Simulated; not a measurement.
```yaml
crystal:
  lattice:
    - [4.69647, 0.00000, 0.00000]
    - [0.00000, 6.62475, 0.00000]
    - [0.00000, 0.00000, 28.22045]
  atoms:
    - { symbol: Cd, position: [0.00000, 0.99766, 0.99992] }
    - { symbol: Te, position: [0.50000, 0.24627, 0.99988] }
    - { symbol: Cd, position: [0.50000, 0.49677, 0.08276] }
    - { symbol: Te, position: [0.00000, 0.74590, 0.08266] }
    - { symbol: Cd, position: [0.00000, 0.99677, 0.16554] }
    - { symbol: Te, position: [0.50000, 0.24590, 0.16563] }
    - { symbol: Cd, position: [0.50000, 0.49766, 0.24837] }
    - { symbol: Te, position: [0.00000, 0.74627, 0.24841] }
    - { symbol: Hg, position: [0.00000, 0.99983, 0.33145] }
    - { symbol: Te, position: [0.50000, 0.25062, 0.33184] }
    - { symbol: Hg, position: [0.50000, 0.50162, 0.41512] }
    - { symbol: Te, position: [0.00000, 0.75210, 0.41528] }
    - { symbol: Hg, position: [0.00000, 0.00179, 0.49869] }
    - { symbol: Te, position: [0.50000, 0.25277, 0.49879] }
    - { symbol: Hg, position: [0.50000, 0.50173, 0.58233] }
    - { symbol: Te, position: [0.00000, 0.75293, 0.58235] }
    - { symbol: Hg, position: [0.00000, 0.00173, 0.66597] }
    - { symbol: Te, position: [0.50000, 0.25293, 0.66595] }
    - { symbol: Hg, position: [0.50000, 0.50179, 0.74961] }
    - { symbol: Te, position: [0.00000, 0.75277, 0.74950] }
    - { symbol: Hg, position: [0.00000, 0.00162, 0.83318] }
    - { symbol: Te, position: [0.50000, 0.25210, 0.83302] }
    - { symbol: Hg, position: [0.50000, 0.49983, 0.91684] }
    - { symbol: Te, position: [0.00000, 0.75062, 0.91646] }
```

Levels used, each named beside its values: PBE (plane waves to 420 eV, PAW); r2SCAN (plane waves to 500 eV, PAW). Geometries and values that name no level are of the first. No spin–orbit coupling; with elements this heavy it can move edges by tenths of an eV. Its k-point mesh 7×5×1, Fermi–Dirac width 0.01 eV.

### Question
This cell holds two materials in layers. Name them, and give its gap.

### Answer
A (110) superlattice of 4 layers of CdTe and 8 of HgTe (both in the zinc blende type), in-plane lattice that of InSb; the cell holds Cd4Te12Hg8; the substrate's cell, relaxed on its own mesh, departs from cubic by 0.3 %.
The strain of bulk CdTe held on this lattice, in plane and along the normal is +0.37 and +0.11 %, then -0.18 %, the PBE gap of the superlattice over the mesh and listed points off it comes out as under 0.05 eV and the r2SCAN gap of the superlattice over the mesh and listed points off it is under 0.05 eV.
